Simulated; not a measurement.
The starting structures come from a database of crystals and need not be the phases stable at ambient conditions.

By PBEsol, the system below comes out a metal.

## Open channels of BeCo (Pm-3m, CsCl type, 2 atoms a cell, 8.5 Å³ an atom) against energy

These are PBEsol (plane waves, PAW) values and carry that method's errors.

Direction: normal of (110); mesh across the current 36×26; rigid bands, no spin-orbit coupling. The ferromagnetic order is imposed.

```
E − E_F (eV)  G/A (10¹⁵ S/m²)
------------  ---------------
-1.4                      1.3
-1.2                      1.3
-1.0                      1.7
-0.8                      2.0
-0.6                      2.4
-0.4                      2.4
-0.2                      2.0
0.0                       1.6
0.2                       1.2
0.4                      0.83
0.6                       ___
0.8                      0.58
1.0                      0.55
1.2                       ___
1.4                      0.92
```

### Question
What belongs in the gaps?

### Answer

- 0.6, G/A (10¹⁵ S/m²): 0.65
- 1.2, G/A (10¹⁵ S/m²): 0.64
